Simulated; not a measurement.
Input of the mobility step, r2SCAN, finite-displacement electron-phonon coupling, linearised Boltzmann equation, Si (Fd-3m).

Input:
```
crystal:
  lattice:
    - [0.0, 2.7221191516, 2.7221191516]
    - [2.7221191516, 0.0, 2.7221191516]
    - [2.7221191516, 2.7221191516, 0.0]
  atoms:
    - { symbol: Si, position: [0.0, 0.0, 0.0] }
    - { symbol: Si, position: [0.25, 0.25, 0.25] }
kpoints:
  mp_grid: { grid: [8, 8, 8] }
hamiltonian:
  xc: r2scan
  pseudopotentials: { kind: paw }
scf:
  occupations: { method: fixed }
phonons:
  supercell: [4, 4, 4]
  carrier_mobility: { temperatures: [150, 200, 250, 300, 350, 400, 500, 600] }
```

An excerpt of its output:

```
--- Carrier mobility (electrons): potentials and phonons of a 4×4×4 supercell ---
  scattering by the run's harmonic phonons alone; scattering by impurities, by other carriers and their screening is left out, and so is spin–orbit coupling
  band edge at 6.8471 eV
  valley at (0.0000 0.4200 0.4200), 6 points alike, 0.00 meV above the edge
  a displaced site's charge and quadrupole, each over the dielectric constant: up to 0.000 e and 0.560 e·Å; the charges' sum missed by 0.101 e
  the run chose the mesh 100×100×100 (1.5 steps from a valley's bottom to the thermal energy of 150 K, as the couplings on a denser one leave too little of the memory); type phonons.carrier_mobility.mesh for another
  mobility, cm²/(V·s), of a tensor a third of its trace; what the velocities' spread within the cells of the mesh adds; mean energy transported, in kT; Lorenz number, in (k/e)²:
           mesh  steps/k_T     T (K)         cm⁻³     solution         MRTA        SERTA  in cells    energy    Lorenz
    100×100×100       1.49    150.00          few     7.0111e3     6.9792e3     6.6789e3    7.55 %     1.816     1.369
    100×100×100       1.71    200.00          few     3.7388e3     3.7259e3     3.5838e3    5.75 %     1.740     1.234
    100×100×100       1.92    250.00          few     2.2460e3     2.2401e3     2.1648e3    4.73 %     1.687     1.215
    100×100×100       2.10    300.00          few     1.4762e3     1.4731e3     1.4289e3    4.06 %     1.653     1.239
    100×100×100       2.27    350.00          few     1.0368e3     1.0350e3     1.0069e3    3.58 %     1.633     1.277
    100×100×100       2.43    400.00          few     7.6503e2     7.6395e2     7.4493e2    3.22 %     1.619     1.315
    100×100×100       2.71    500.00          few     4.6207e2     4.6158e2     4.5166e2    2.70 %     1.607     1.392
    100×100×100       2.97    600.00          few     3.0707e2     3.0680e2     3.0097e2    2.35 %     1.606     1.466
       50×50×50       0.74    150.00          few     7.4199e3     7.3871e3     7.2746e3   29.81 %     1.750     1.373
       50×50×50       0.86    200.00          few     3.8430e3     3.8297e3     3.7697e3   23.00 %     1.707     1.240
       50×50×50       0.96    250.00          few     2.2806e3     2.2746e3     2.2403e3   19.01 %     1.668     1.221
       50×50×50       1.05    300.00          few     1.4905e3     1.4874e3     1.4660e3   16.36 %     1.642     1.246
       50×50×50       1.13    350.00          few     1.0440e3     1.0422e3     1.0280e3   14.44 %     1.626     1.283
       50×50×50       1.21    400.00          few     7.6919e2     7.6810e2     7.5809e2   12.98 %     1.615     1.321
       50×50×50       1.36    500.00          few     4.6400e2     4.6350e2     4.5796e2   10.90 %     1.606     1.396
       50×50×50       1.49    600.00          few     3.0826e2     3.0799e2     3.0460e2    9.49 %     1.606     1.468
  SERTA leaves out what is scattered into a state
  not converged in the mesh: from the mesh of half the divisions the mobility moves by up to 5.83 %; 7.5 % of it stand in the velocities' spread within the cells; MRTA moves by up to 5.84 %
  the changes of the potential over all sites missed a rigid shift's by 0.01 % (the site terms' by 0.38 %, the kinetic term's by 0.10 %)
  the long waves of the potentials, up to 0.500 1/Å, are read off 3 elongated supercells
  the phonons are corrected at the wavevectors of the elongated supercells: the repeat alone misses a frequency there by up to 7.87 %, and what leaves one of them out by up to 4.98 %
```

Scattering by harmonic phonons alone: no impurities, screening or carrier-carrier scattering, bands fixed at 0 K. From a coarser fine mesh the values given move by up to 6 %. The mesh was bound by memory.
